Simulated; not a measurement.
# MoSe2, response to strain

Consider MoSe2 in the 2H-MoS2 type structure (space group P6_3/mmc, No. 194; layered, stacked along the Cartesian z axis).

```
MoSe2
1.0
    3.30541     0.00000     0.00000
   -1.65270     2.86257     0.00000
    0.00000     0.00000    13.09573
Mo Se
2 4
Direct
  0.33333   0.66667   0.25000
  0.66667   0.33333   0.75000
  0.33333   0.66667   0.62344
  0.66667   0.33333   0.12344
  0.66667   0.33333   0.37656
  0.33333   0.66667   0.87656
```

Cartesian axes are those of the cell as printed.

Strains are applied to the cell and any free atomic positions relax; under biaxial strain the out-of-plane vector relaxes too.

Calculations: r2SCAN+rVV10, no spin-orbit coupling.

```tsv
variant	width of the top valence band	smallest direct gap	gap character
base	1.38 eV	1.49 eV	indirect, Γ → k = (0.182, 0.182, 0) in the run's primitive reciprocal basis
biaxial strain −3.43 %, plane normal [001], relaxed out of plane	1.13 eV	1.81 eV	indirect, K → k = (0.182, 0.364, 0) in the run's primitive reciprocal basis
biaxial strain +1.12 %, plane normal [001], relaxed out of plane	1.42 eV	1.38 eV	indirect, Γ → K
biaxial strain +4.55 %, plane normal [001], relaxed out of plane	1.46 eV	1.10 eV	indirect, Γ → K
isotropic strain −2.91 %	1.40 eV	1.77 eV	indirect, Γ → k = (0.182, 0.182, 0) in the run's primitive reciprocal basis
isotropic strain −2.71 %	(withheld)	(withheld)	indirect, Γ → k = (0.182, 0.182, 0) in the run's primitive reciprocal basis
```

Task: Complete the table.

Result: 
- isotropic strain −2.71 %, width of the top valence band: 1.41 eV
- isotropic strain −2.71 %, smallest direct gap: 1.75 eV

No phonon test of stability was made.
